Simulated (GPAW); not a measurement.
# Input and output of a self-consistent single point for a (001) slab of SrO (cut from a parent of space group no. 225; 4 atoms in the cell) (GPAW)

Method: PBEsol, LCAO dzp, GPAW PAW datasets PBEsol (made by gpaw-setup) run with GPAW.

This input was run:

```python
from ase import Atoms
from gpaw import GPAW

atoms = Atoms(['O', 'O', 'Sr', 'Sr'],
              cell=[[3.630428, 0.000000, 0.000000],
                    [-3.630428, 3.630428, 0.000000],
                    [0.000000, 0.000000, 16.567187]],
              positions=[[-1.815214, 1.815214, 9.567186],
                         [0.000000, 0.000000, 7.000001],
                         [0.000000, 0.000000, 9.567186],
                         [-1.815214, 1.815214, 7.000001]],
              pbc=True)

calc = GPAW(mode='lcao',
            h=0.18,
            basis='dzp',
            xc='PBEsol',
            kpts={'size': (4, 4, 1), 'gamma': True},
            occupations={'name': 'fermi-dirac', 'width': 0.05},
            convergence={'forces': 0.001},
            symmetry={'symmorphic': False, 'tolerance': 0.0005},
            maxiter=120)

atoms.calc = calc

energy = atoms.get_potential_energy()
print('Energy (eV):', round(energy, 6))
forces = atoms.get_forces()
print('Forces (eV/Ang):')
print(forces.round(5))
```

Output, abridged:

```
Input parameters:
  basis: dzp
  convergence: {forces: 0.001}
  h: 0.18
  kpts: {gamma: True,
         size: (4, 4, 1)}
  maxiter: 120
  mode: lcao
  occupations: {name: fermi-dirac,
                width: 0.05}
  symmetry: {symmorphic: False,
             tolerance: 0.0005}
  xc: PBEsol

species:
  O:
    name: Oxygen
    Z: 8.0
    valence: 6
    core: 2
    charge: 0.0
    file: O.PBEsol.gz

    # LCAO basis set for O:
    #   Name: dzp
    #   File: O.dzp.basis.gz
    #   Number of radial functions: 5
    #   Number of spherical harmonics: 13
    #     l=0, rc=4.3438 Bohr: 2s-sz confined orbital
    #     l=1, rc=5.3906 Bohr: 2p-sz confined orbital
    #     l=0, rc=2.2969 Bohr: 2s-dz split-valence wave
    #     l=1, rc=2.8906 Bohr: 2p-dz split-valence wave
    #     l=2, rc=5.3906 Bohr: d-type Gaussian polarization
    #   Number of RI-basis functions 0

  Sr:
    name: Strontium
    Z: 38.0
    valence: 10
    core: 28
    charge: 0.0
    file: Sr.PBEsol.gz

    # LCAO basis set for Sr:
    #   Name: dzp
    #   File: Sr.dzp.basis.gz
    #   Number of radial functions: 11
    #   Number of spherical harmonics: 29
    #     l=0, rc=4.2969 Bohr: 4s-sz confined orbital
    #     l=0, rc=11.4688 Bohr: 5s-sz confined orbital
    #     l=1, rc=5.0781 Bohr: 4p-sz confined orbital
    #     l=1, rc=14.8281 Bohr: 5p-sz confined orbital
    #     l=2, rc=11.1875 Bohr: 4d-sz confined orbital
    #     l=0, rc=2.4375 Bohr: 4s-dz split-valence wave
    #     l=0, rc=7.1094 Bohr: 5s-dz split-valence wave
    #     l=1, rc=2.9844 Bohr: 4p-dz split-valence wave
    #     l=1, rc=9.3594 Bohr: 5p-dz split-valence wave
    #     l=2, rc=6.6250 Bohr: 4d-dz split-valence wave
    #     l=1, rc=11.4688 Bohr: p-type Gaussian polarization
    #   Number of RI-basis functions 0

Reference energy: -176957.105163  # eV

Spin-paired calculation

site-packages/gpaw/utilities/gpts.py:44: UserWarning: Initial realspace grid (16,20,92) inconsistent with symmetries.
site-packages/gpaw/utilities/gpts.py:71: UserWarning: Using symmetrized grid: (20,20,96).

  warnings.warn('Using symmetrized grid: ({},{},{}).\n'.format(*N_c))
Convergence criteria:
 Maximum [total energy] change in last 3 cyles: 0.0005 eV / valence electron
 Maximum integral of absolute [dens]ity change: 0.0001 electrons / valence electron
 Maximum integral of absolute [eigenst]ate change: 4e-08 eV^2 / valence electron
 Maximum change in the atomic [forces] across last 2 cycles: 0.001 eV/Ang OR
Maximum error relative to the maximum force is below inf
 Maximum number of scf [iter]ations: 120

Symmetries present (total): 8
Symmetries with fractional translations: 4
16 k-points: 4 x 4 x 1 Monkhorst-Pack grid + [1/8,1/8,0.000000]
7 k-points in the irreducible part of the Brillouin zone
       k-points in crystal coordinates                weights
   0:     0.00000000    0.00000000    0.00000000          1/16
   1:     0.25000000   -0.25000000    0.00000000          4/16
   2:     0.25000000    0.00000000    0.00000000          2/16
   3:     0.25000000    0.50000000    0.00000000          2/16
   4:     0.50000000    0.00000000    0.00000000          1/16
   5:     0.50000000    0.25000000    0.00000000          4/16
   6:     0.50000000    0.50000000    0.00000000          2/16

Wave functions: LCAO
  Diagonalizer: Serial LAPACK
  Atomic Correction: dense with blas
  Data-type: complex

Occupation numbers: Fermi-Dirac:
  width: 0.0500  # eV

Eigensolver
   LCAO using direct dense diagonalizer

Densities:
  Coarse grid: 20*20*96 grid
  Fine grid: 40*40*192 grid
  Total Charge: 0.000000

Density mixing:
  Method: separate
  Backend: pulay
  Linear mixing parameter: 0.05
  old densities: 5
  Damping of long wavelength oscillations: 50

Hamiltonian:
  XC and Coulomb potentials evaluated on a 40*40*192 grid
  Interpolation: tri-quintic (5. degree polynomial)
  Poisson solver: FastPoissonSolver using
    Stencil: 6*3+1=19 point O(h^6) finite-difference Laplacian
    FFT axes: [np.int64(0), np.int64(1), np.int64(2)]
    FST axes: []

XC parameters: PBEsol with 2 nearest neighbor stencil

Number of atoms: 4
Number of atomic orbitals: 84
Number of bands in calculation: 18
Number of valence electrons: 32
Bands to converge: occupied

Density initialized from atomic densities

        O
            Sr

        Sr
            O

Atomic positions and initial magnetic moments

Positions:
   0 O     -1.815214    1.815214    9.567186    ( 0.0000,  0.0000,  0.0000)
   1 O      0.000000    0.000000    7.000001    ( 0.0000,  0.0000,  0.0000)
   2 Sr     0.000000    0.000000    9.567186    ( 0.0000,  0.0000,  0.0000)
   3 Sr    -1.815214    1.815214    7.000001    ( 0.0000,  0.0000,  0.0000)

Unit cell:
           periodic     x           y           z      points  spacing
  1. axis:    yes    3.630428    0.000000    0.000000    20     0.1284
  2. axis:    yes   -3.630428    3.630428    0.000000    20     0.1815
  3. axis:    yes    0.000000    0.000000   16.567187    96     0.1726

  Lengths:   3.630428   5.134201  16.567187
  Angles:   90.000000  90.000000 135.000000

Effective grid spacing dv^(1/3) = 0.1785

     iter     time        total  log10-change:
                         energy   eigst   dens  force
iter:   1 --:--:--   -26.872309        c
iter:   2 --:--:--   -25.859256        c -0.96
iter:   3 --:--:--   -23.609224        c -1.01
iter:   4 --:--:--   -25.188237        c -1.24
iter:   5 --:--:--   -23.356389        c -1.10
iter:   6 --:--:--   -23.377854        c -1.88
iter:   7 --:--:--   -23.313799        c -1.77
iter:   8 --:--:--   -23.317269        c -2.58
iter:   9 --:--:--   -23.314280c       c -2.47
iter:  10 --:--:--   -23.312818c       c -2.66
iter:  11 --:--:--   -23.312818c       c -3.67
iter:  12 --:--:--   -23.312820c       c -3.70
iter:  13 --:--:--   -23.312819c       c -4.11c
iter:  14 --:--:--   -23.312819c       c -4.15c -2.51
iter:  15 --:--:--   -23.312819c       c -4.63c -3.28c

Converged after 15 iterations.

Dipole moment: (-1.101337, -2.547610, 0.000000) |e|*Ang

Energy contributions relative to reference atoms: (reference = -176957.105163)

Kinetic:        +27.098952
Potential:      -23.171252
External:        +0.000000
XC:             -27.952496
Entropy (-ST):   -0.000000
Local:           +0.711977
SIC:             +0.000000
--------------------------
Free energy:    -23.312819
Extrapolated:   -23.312819

Showing only first 2 kpts
 Kpt  Band  Eigenvalues  Occupancy
  0    14     -0.96793    2.00000
  0    15     -0.93476    2.00000
  0    16      1.57600    0.00000
  0    17      2.31128    0.00000

  1    14     -1.53928    2.00000
  1    15     -1.51733    2.00000
  1    16      2.39074    0.00000
  1    17      2.91425    0.00000

Fermi level: 0.30062

Gap: 2.511 eV
Transition (v -> c):
  (s=0, k=0, n=15, [0.00, 0.00, 0.00]) -> (s=0, k=0, n=16, [0.00, 0.00, 0.00])
No difference between direct/indirect transitions
Energy (eV): -23.312819

Forces in eV/Ang:
  0 O     0.00000    0.00000   -0.56567
  1 O     0.00000    0.00000    0.56567
  2 Sr    0.00000    0.00000    0.01967
  3 Sr    0.00000    0.00000   -0.01967
```

The run converged in 15 iterations.

The starting cell has typed, rounded lattice constants, without a prior relaxation at this level. The slab is cut from that crystal, is only two atomic layers thick, and its faces are unrelaxed. Its lattice was rescaled by up to half a per cent. Spin polarisation is off. The in-plane components of the printed dipole moment have no physical meaning, since the cell is periodic in those directions; only the z component, zero by symmetry, does. A gap of a slab can lie between surface states. Values carry the incompleteness of an atom-centred basis.

Cost on one core of a shared machine: roughly 9 min.
